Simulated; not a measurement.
Data:

End structure of the (100) surface of ScAl3 in its 1x1 cell (cut with top plane 2 Al, bottom plane 2 Al), outermost plane spacing 2.05 Å in the ideal cut (one of several cuts of this face), with 2 Al a cell over the bulk's ratio:

```xyz
14
Lattice="4.1062 0.0000 0.0000 0.0000 4.1062 0.0000 0.0000 0.0000 28.5000" Properties=species:S:1:pos:R:3 pbc="T T T"
Al     0.0000     2.0531     8.0224
Al     2.0531     0.0000     8.0224
Al     2.0531     2.0531    10.0883
Sc     0.0000     0.0000    10.1409
Al     0.0000     2.0531    12.1818
Al     2.0531     0.0000    12.1818
Al     2.0531     2.0531    14.2500
Sc     0.0000     0.0000    14.2500
Al     0.0000     2.0531    16.3182
Al     2.0531     0.0000    16.3182
Al     2.0531     2.0531    18.4117
Sc     0.0000     0.0000    18.3591
Al     0.0000     2.0531    20.4776
Al     2.0531     0.0000    20.4776
```

Model: 14-atom slab, Al11Sc3, 12.3 Å thick at the start, 9x9x1 mesh, Fermi-Dirac 0.1 eV, dipole correction, all atoms relaxed; start symmetry kept, larger cells not searched; no spin, no spin-orbit, no U.

Task: Estimate the work function of the top face that PBE run with an electronic-structure code returns for this input.

Result: 4.32 eV
